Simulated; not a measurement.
Functionals compared on the (110) surface of alpha gallium in its 1x1 cell, outermost plane spacing 0.74 Å in the ideal cut, in the program (plane waves, PAW). The structure was relaxed with PBE; the other rows are single points on it, each with its references at the same level. Cutoff 420 eV (500 eV for r2SCAN).

Set-up: 12 atoms, 10.6 Å thick at the start; mesh 9x8x1; 0.1 eV smearing; dipole correction on; all atoms relaxed; held to the start's symmetry, so lower structures may exist; no spin, no spin-orbit, no U. These notes are the PBE run's.

```tsv
functional	surface energy (J/m²)	work function of the top face (eV)	rough cost of the single point
PBE	0.67	4.02	–
LDA	0.92	4.29	very roughly 2.2 core-minutes
PBEsol	0.85	4.10	very roughly 2.7 core-minutes
RPBE	0.55	3.90	about 2.4 core-minutes (a rough figure)
r2SCAN	0.81	4.13	roughly 3 core-minutes
```

The program is a quantum-chemistry and plane-wave code.
